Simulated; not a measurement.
Troubleshooting the program: a failed run on Y2Cu2O5 (Pna2_1, 36 atoms in the cell). The aim is a self-consistent single point with DFT, PBEsol, plane waves, default PAW files made with PBE.

Cell that was meant: a = 10.8554 Å, b = 3.5132 Å, c = 12.5231 Å, α = 90.00°, β = 90.00°, γ = 90.00°.

Part of the input:

Input:
```yaml
    - [0.000000, 3.513217, 0.000000]
    - [0.000000, 0.000000, 12.523100]
  atoms:
    - { symbol: Y, position_ang: [0.206697, 0.231001, 0.000000] }
    - { symbol: Y, position_ang: [0.793300, 0.769001, 0.499997] }
    - { symbol: Y, position_ang: [0.293301, 0.730999, 0.499997] }
    - { symbol: Y, position_ang: [0.706696, 0.269000, 0.000000] }
    - { symbol: Y, position_ang: [0.040599, 0.231999, 0.329395] }
    - { symbol: Y, position_ang: [0.959398, 0.768000, 0.829405] }
    - { symbol: Y, position_ang: [0.459400, 0.732000, 0.829405] }
    - { symbol: Y, position_ang: [0.540598, 0.267999, 0.329395] }
    - { symbol: Cu, position_ang: [0.990901, 0.655998, 0.112295] }
    - { symbol: Cu, position_ang: [0.009097, 0.344000, 0.612304] }
    - { symbol: Cu, position_ang: [0.509096, 0.156001, 0.612304] }
    - { symbol: Cu, position_ang: [0.490902, 0.844001, 0.112295] }
    - { symbol: Cu, position_ang: [0.260203, 0.674000, 0.215097] }
    - { symbol: Cu, position_ang: [0.739805, 0.325998, 0.715094] }
    - { symbol: Cu, position_ang: [0.239795, 0.173999, 0.715094] }
    - { symbol: Cu, position_ang: [0.760202, 0.825999, 0.215097] }
    - { symbol: O, position_ang: [0.176096, 0.722999, 0.348706] }
    - { symbol: O, position_ang: [0.823901, 0.277000, 0.848703] }
    - { symbol: O, position_ang: [0.323903, 0.223001, 0.848703] }
    - { symbol: O, position_ang: [0.676095, 0.777001, 0.348706] }
    - { symbol: O, position_ang: [0.326204, 0.733001, 0.066498] }
    - { symbol: O, position_ang: [0.673804, 0.267001, 0.566495] }
    - { symbol: O, position_ang: [0.173795, 0.233000, 0.566495] }
    - { symbol: O, position_ang: [0.826203, 0.766999, 0.066498] }
    - { symbol: O, position_ang: [0.123002, 0.314001, 0.165004] }
    - { symbol: O, position_ang: [0.876995, 0.686001, 0.665002] }
    - { symbol: O, position_ang: [0.376996, 0.813998, 0.665002] }
    - { symbol: O, position_ang: [0.623001, 0.186000, 0.165004] }
    - { symbol: O, position_ang: [0.431002, 0.780999, 0.262998] }
    - { symbol: O, position_ang: [0.568995, 0.219000, 0.762995] }
    - { symbol: O, position_ang: [0.068997, 0.281001, 0.762995] }
    - { symbol: O, position_ang: [0.931001, 0.719001, 0.262998] }
    - { symbol: O, position_ang: [0.424098, 0.236000, 0.470004] }
    - { symbol: O, position_ang: [0.575900, 0.764002, 0.970002] }
    - { symbol: O, position_ang: [0.075901, 0.736001, 0.970002] }
    - { symbol: O, position_ang: [0.924097, 0.264001, 0.470004] }
kpoints:
```

Log, with long lists cut:

```
WARN basis.ecutwfc = 420 eV, the default
WARN dft: RAYON_NUM_THREADS=1 ignored (pool sized by the plan → 1); use --threads N
Pseudopotentials: kind: paw
Pseudopotential: Y, paw, valence charge 11
Pseudopotential: Cu, paw, valence charge 19
Pseudopotential: O, paw, valence charge 6
Error: SCF: the overlap matrix is not positive definite, so this SCF or pass stopped before solving anything: energies and bands computed with it would not be physical. With PAW pseudopotential files every eigenvalue of that matrix must be above 0; at 6 of 6 k-points the lowest is not, and the worst, at k-point 2 (counted from zero), is -1.4e0 (as computed, with no allowance for rounding). The cause is the files, the structure or the cutoff, not the eigensolver. Where the projector spheres of two atoms overlap (a projector without an augmentation charge has none), move the closest atoms apart or use files with smaller projector spheres; norm-conserving files [...]
```

### Question
From the messages shown, name the fault and mend the input.

### Answer
The fault is this: fractional positions typed under position_ang; here the program stops on it instead of giving results. To fix it, make label and numbers agree, by changing either. The program stopped before any SCF iteration.

On the sound input: the starting cell comes from a database of published, mostly measured structures (it also holds non-ambient and calculated ones), without a prior relaxation at this level. Its lattice was rescaled by a random factor within 2.5 % of one. Spin polarisation is off, so a magnetic state, if there is one, cannot be reached. With a pressure of about -4 GPa the cell is away from its equilibrium volume at this level. Without a gap this mesh is coarse (it stands for a supercell whose shortest vector is 13 Å).
